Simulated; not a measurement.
Start from CuNi3N in the anti-perovskite structure (space group Pm-3m, No. 221; non-magnetic; a cell from a computed database, its experimental status unchecked).

Space group Pm-3m (No. 221); a = b = c = 3.684 Å, α = β = γ = 90.00°

| atom | site | symmetry | x | y | z |
|---|---|---|---|---|---|
| Cu | 1a | m-3m | 0.0000 | 0.0000 | 0.0000 |
| Ni | 3c | 4/mm.m | 0.0000 | 0.5000 | 0.5000 |
| N | 1b | m-3m | 0.5000 | 0.5000 | 0.5000 |

Level of theory: Kohn–Sham DFT with the PBEsol functional, run with PAW and 420 eV plane waves, no spin-orbit coupling.

Before the change:

The band gap is zero and the volume per atom comes out as 10.00 Å³.

It is then changed as follows: cell and atoms relaxed at a pressure of 0.7 GPa.

Problem. How does this affect the band gap and volume per atom?

Solution. The band gap stays zero; the volume per atom shrinks by 0.03 Å³ to 9.97 Å³.

Load acts through the strain it causes; cell and atoms are relaxed under it. Stability against distortions was not tested. Starting moments died away, wholly or in part, for the base; another magnetic solution may exist. All final runs are without spin polarisation.
